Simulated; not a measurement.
```
CELL_PARAMETERS angstrom
      6.57095     0.00000     0.00000
     -3.28548     5.69061     0.00000
      0.00000     0.00000    30.44300
ATOMIC_POSITIONS crystal
  Se 0.33364 0.16653 0.30436
  Se 0.33333 0.66667 0.30453
  Se 0.83347 0.16711 0.30436
  Se 0.83289 0.66636 0.30436
  W  0.16655 0.33220 0.35969
  W  0.16565 0.83345 0.35969
  W  0.66667 0.33333 0.35969
  W  0.66780 0.83435 0.35969
  Se 0.33400 0.16566 0.41580
  Se 0.33333 0.66667 0.41460
  Se 0.83434 0.16834 0.41580
  Se 0.83166 0.66600 0.41580
  Cu 0.19312 0.23648 0.49706
  Cu 0.33333 0.66667 0.49529
  Cu 0.47407 0.09470 0.49668
  Cu 0.62063 0.52593 0.49668
  Cu 0.76352 0.95664 0.49706
  Cu 0.90530 0.37937 0.49668
  Cu 0.04336 0.80688 0.49706
  Cu 0.38104 0.47661 0.56442
  Cu 0.52339 0.90444 0.56442
  Cu 0.66667 0.33333 0.56437
  Cu 0.80867 0.76302 0.56514
  Cu 0.95434 0.19133 0.56514
  Cu 0.09556 0.61896 0.56442
  Cu 0.23698 0.04566 0.56514
  Cu 0.42857 0.28571 0.63258
  Cu 0.57143 0.71429 0.63293
  Cu 0.71429 0.14286 0.63258
  Cu 0.85714 0.57143 0.63258
  Cu 0.00000 0.00000 0.63316
  Cu 0.14286 0.42857 0.63293
  Cu 0.28571 0.85714 0.63293
  Cu 0.19048 0.23810 0.70171
  Cu 0.33333 0.66667 0.70186
  Cu 0.47619 0.09524 0.70142
  Cu 0.61905 0.52381 0.70142
  Cu 0.76190 0.95238 0.70171
  Cu 0.90476 0.38095 0.70142
  Cu 0.04762 0.80952 0.70171
```

All values below come from PBE+D3(BJ) (plane waves to 420 eV, PAW). Spin–orbit coupling is left out; with elements this heavy it can move edges by tenths of an eV. Its k-point mesh 6×6×1, Fermi–Dirac width 0.05 eV. A dipole correction is on.

Name the layers and their stacking, and give its binding and band alignment.

Cu-slab (√7×√7) on WSe2 (2×2), started at parallel, shifted by (1/3,2/3) (WSe2 trigonal-prismatic (1H); layers strained to one cell); the local minimum reached from a spacing of 2.9 Å, and another start can end elsewhere.
| Property | Value |
|---|---|
| step of the vacuum level across the stack (top less bottom) | +0.91 eV |
| in-plane strain of Cu-slab against the same thin slab relaxed alone | -0.2 % |
| interaction energy of the frozen layers | -77.7 meV/Å² |
| interaction energy without the D3 term at this geometry | -2.9 meV/Å² |
| work functions of the lower and upper faces | 4.06 and 4.97 eV |
| estimate of the barrier from a rigid shift of the sheet's edges | withheld, since binding this strong or this close can mix the sheet's bands with the metal's |
| work function of the free Cu-slab face | 4.94 eV |
| electron barrier by the Schottky–Mott rule, from the layers frozen as in the stack | 1.52 eV |
